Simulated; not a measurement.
F on the 1x1 (0001) surface of W2C (cut with top plane 3 W), one in a 1x1 cell: adsorption energies (eV for each) against ½ F2(g) (plane waves, PAW). Structures relaxed with PBE; the other functionals are single points on them, with slab and gas at the same level. No dispersion, zero-point or thermal terms. Rows are starts at which the adsorbate stayed; left out, since it moved away, changed or didn't bind there, or the run didn't converge: bridge W-W (span 2.9 Å).

Host crystal: W2C (hexagonal cell of 6 W and 3 C, a = 5.24 Å), a metal or without a clear band gap (PBE).

Model: 17-atom slab (W12C5, W planes on both faces) plus one F, 7.0 Å thick at the start under the adsorbate (thin: gaps and levels are the slab's own), 6x6x1 mesh, Fermi-Dirac 0.1 eV, dipole correction, 8 atoms held, the rest relaxed; each run with such symmetry as its start has; no spin, no spin-orbit, no U, no dispersion correction.

```csv
site,PBE,RPBE
top W,-3.78,(withheld)
over C at depth 1.1 Å,-3.31,(withheld)
hollow W-W-W over W at depth 2.3 Å,-3.56,(withheld)
hollow W-W-W over C at depth 3.5 Å,-3.71,(withheld)
```

What belongs in the gaps?


- top W, RPBE: -3.64
- over C at depth 1.1 Å, RPBE: -3.11
- hollow W-W-W over W at depth 2.3 Å, RPBE: -3.32
- hollow W-W-W over C at depth 3.5 Å, RPBE: -3.48

RPBE moves the energies by 0.20 eV on average against PBE and puts 'top W' lowest, as PBE does.

The program is a quantum-chemistry and plane-wave code.
